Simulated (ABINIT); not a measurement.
Input and output of a self-consistent single point for MgS (Fm-3m, 2 atoms in the cell) (ABINIT).

Method of the run: PBE, norm-conserving pseudopotentials (PseudoDojo nc-sr-05 PBE standard) (plane waves; ABINIT).

The change in words: lattice scaled by 0.98. Reference geometry:
```
MgS
1.0
    0.00000     2.61924     2.61924
    2.61924     0.00000     2.61924
    2.61924     2.61924     0.00000
Mg S
1 1
Direct
  0.00000   0.00000   0.00000
  0.50000   0.50000   0.50000
```

Reference input (self-consistent single point, DFT, PBE, plane waves, norm-conserving pseudopotentials (PseudoDojo nc-sr-05 PBE standard)): pseudos = [Mg.upf, S.upf]; ecut = 42 Ha; occopt = 3; tsmear = 0.00073499 Ha; ngkpt = 7 7 7; nshiftk = 1; shiftk = 0 0 0; potentials = PseudoDojo nc-sr-05 PBE standard; nband = 13; kptopt = 1; nstep = 80; tolvrs = 1e-12. This run's input differs from it in these lines:

```diff
@@ -3,6 +3,6 @@
 pseudos "Mg.upf, S.upf"
-acell 6.9998702247 6.9998702247 6.9998702247
+acell 6.8598725529 6.8598725529 6.8598725529
 rprim
-         0.0000000000    0.7071067812    0.7071067812
-         0.7071067812   -0.0000000000    0.7071067812
+        -0.0000000000    0.7071067812    0.7071067812
+         0.7071067812    0.0000000000    0.7071067812
          0.7071067812    0.7071067812    0.0000000000
```

Log, with long lists cut:

```
--- !BeginCycle
solver: {iscf: 7, nstep: 80, nline: 4, wfoptalg: 0, }
tolerances: {tolvrs: 1.00E-12, }
...

     iter   Etot(hartree)      deltaE(h)  residm     vres2
 ETOT  1  -70.467079093879    -7.047E+01 1.302E-01 1.875E+02
 ETOT  2  -70.503596649624    -3.652E-02 1.556E-02 1.022E+01
 ETOT  3  -70.504415055684    -8.184E-04 1.213E-03 2.288E-01
 ETOT  4  -70.504422280605    -7.225E-06 1.013E-03 5.425E-03
 ETOT  5  -70.504422439927    -1.593E-07 1.094E-04 4.236E-05
 ETOT  6  -70.504422443069    -3.142E-09 9.941E-05 2.605E-06
 ETOT  7  -70.504422443382    -3.129E-10 2.046E-05 8.394E-08
 ETOT  8  -70.504422443390    -7.489E-12 2.065E-05 1.200E-09
 ETOT  9  -70.504422443391    -1.350E-12 6.333E-06 4.127E-12
 ETOT 10  -70.504422443392    -1.194E-12 4.322E-06 1.075E-14
 At SCF step   10       vres2   =  1.07E-14 < tolvrs=  1.00E-12 =>converged.

 Cartesian components of stress tensor (hartree/bohr^3)
  sigma(1 1)= -1.58634365E-04  sigma(3 2)=  0.00000000E+00
  sigma(2 2)= -1.58634365E-04  sigma(3 1)=  0.00000000E+00
  sigma(3 3)= -1.58634365E-04  sigma(2 1)=  0.00000000E+00

 ----iterations are completed or convergence reached----

 reduced coordinates (array xred) for    2 atoms
       0.000000000000      0.000000000000      0.000000000000
       0.500000000000      0.500000000000      0.500000000000
 cartesian forces (eV/Angstrom) at end:
    1     -0.00000000000000    -0.00000000000000    -0.00000000000000
    2     -0.00000000000000    -0.00000000000000    -0.00000000000000
 frms,max,avg= 0.0000000E+00 0.0000000E+00   0.000E+00  0.000E+00  0.000E+00 e/A
   [... lines left out ...]
 Fermi (or HOMO) energy (eV) =   6.09674   Average Vxc (eV)= -10.08608
   [... lines left out ...]
total_energy        : -7.05044224433922E+01
total_energy_eV     : -1.91852290293475E+03
band_energy         : -1.32360229316190E+01
...

-Cartesian components of stress tensor (GPa)         [Pressure=  4.6672E+00 GPa]
- sigma(1 1)= -4.66718336E+00  sigma(3 2)=  0.00000000E+00
- sigma(2 2)= -4.66718336E+00  sigma(3 1)=  0.00000000E+00
- sigma(3 3)= -4.66718336E+00  sigma(2 1)=  0.00000000E+00

 Calculation completed.
```

The run converged in 10 iterations. Against the reference run the free energy goes up by 13.7 meV/atom, the pressure goes from -0.32 to 4.67 GPa and the gap on the mesh goes from 2.953 to 3.087 eV.

The starting cell comes from a database of computed structures (which also holds hypothetical and non-ambient phases and stackings), without a prior relaxation at this level. Its lattice was rescaled by a random factor within 2.5 % of one. For this run, on top of that: lattice scaled by 0.98. With a pressure of about 5 GPa the cell is away from its equilibrium volume at this level.

Cost on one core of a shared machine: roughly 30 s.
